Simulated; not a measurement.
Unnamed-code run on KCl (I4mm, 2 atoms in the cell): self-consistent single point.

Method: PBE (plane waves, PAW; the unnamed code).

The change in words: lattice scaled by 0.98. Reference geometry:
```xyz
2
Lattice="0.0000 3.1356 3.1356 3.1356 0.0000 3.1356 3.1356 3.1356 0.0000" Properties=species:S:1:pos:R:3 pbc="T T T"
K      0.0000     0.0000     0.0500
Cl     3.1356     3.1356     3.1356
```

Reference input (self-consistent single point, DFT, PBE, plane waves, default PAW files): basis.ecutwfc = 420 eV; kpoints.mp_grid.grid = 7 7 7; hamiltonian.xc = pbe; hamiltonian.pseudopotentials = {kind: paw} (the program's default PAW files); scf.occupations.method = fermi_dirac; scf.occupations.width = 0.02 eV. This run's input differs from it in these lines:

```diff
@@ -3,5 +3,5 @@
   lattice:
-    - [0.000000, 3.135565, 3.135565]
-    - [3.135565, 0.000000, 3.135565]
-    - [3.135565, 3.135565, 0.000000]
+    - [0.000000, 3.072854, 3.072854]
+    - [3.072854, 0.000000, 3.072854]
+    - [3.072854, 3.072854, 0.000000]
   atoms:
```

Output (repeated stretches shortened):

```
SCF iter   1: F=—  HF=-2621.177330 eV  |F-HF|=—  |Δ(HF+E_count)|=         —  Δρ=1.93e-4  dr2=9.80e-6  ethr=1.77e-3  ⟨swp⟩=6.7  Hψ=3172  notcnv=0
all-band conjugate gradients solve this SCF's bands
preconditioner: auto → none
SCF iter   2: F=—  HF=-2621.177090 eV  |F-HF|=—  |Δ(HF+E_count)|=   2.40e-4  Δρ=2.15e-4  dr2=4.18e-5  ethr=6.12e-8  ⟨swp⟩=3.2  Hψ=1425  notcnv=0
SCF iter   3: F=—  HF=-2621.177078 eV  |F-HF|=—  |Δ(HF+E_count)|=   1.22e-5  Δρ=5.83e-5  dr2=1.07e-6  ethr=6.12e-8  ⟨swp⟩=2.0  Hψ=760  notcnv=0
SCF iter   4: F=—  HF=-2621.177079 eV  |F-HF|=—  |Δ(HF+E_count)|=   1.53e-6  Δρ=5.09e-5  dr2=1.90e-6  ethr=6.68e-9  ⟨swp⟩=2.0  Hψ=760  notcnv=0
iter 5 did not close the SCF: its close was put off for the readings that it lacked (scf_convergence_deferred on its scf_iter line)
SCF iter   5: F=-2621.177079 eV  HF=-2621.177079 eV  |F-HF|=3.84e-8  |Δ(HF+E_count)|=   5.51e-7  Δρ=9.23e-6  dr2=5.84e-8  ethr=6.68e-9  ⟨swp⟩=2.0  Hψ=760  notcnv=0
SCF iter   6: F=-2621.177079 eV  HF=-2621.177079 eV  |F-HF|=4.94e-10  |Δ(HF+E_count)|=   1.15e-8  Δρ=1.40e-6  dr2=1.07e-9  ethr=3.65e-10  ⟨swp⟩=2.0  Hψ=1572  notcnv=0
SCF 1 converged in 6 iterations: F = -2621.177079 eV  dr2 = 1.07e-9
Free energy (F): -2621.177079 eV
Internal energy: -2621.177079 eV  (E = F + TS)
E sigma→0 (E₀):  -2621.177079 eV
Fermi energy:    4.086728 eV
--- Forces (eV/Å), atoms counted from 1 ---
  atom   1  K     -0.00000000    -0.00000000    -0.08977963
  atom   2  Cl     0.00000000     0.00000000     0.08978101
--- Stress (GPa, compression-positive) ---
        2.405455       0.000000       0.000000
        0.000000       2.405455       0.000000
        0.000000       0.000000       2.491614
  P = ⅓ Tr σ = 2.4342 GPa (24.342 kbar)
  The stress holds the Pulay correction. Without it, at fixed plane waves, as pw.x and ABINIT print it: P = 2.4326 GPa
```

The run converged in 6 iterations. Against the reference run the free energy rises by 18.9 meV/atom, the pressure goes from 0.98 to 2.43 GPa, the largest force goes from 0.070 to 0.090 eV/Å and the gap on the mesh goes from 5.226 to 5.446 eV. The full log also holds: “iter 5 did not close the SCF: its close was put off for the readings that it lacked (scf_convergence_deferred on its scf_iter line)”.

The starting cell has typed, rounded lattice constants, without a prior relaxation at this level. Its lattice was rescaled by up to half a per cent. One atom was moved a little off its site on purpose. For this run, on top of that: lattice scaled by 0.98. The unnamed code's pressure includes its estimate of the finite-basis (Pulay) stress.

Keys are those of the unnamed code.
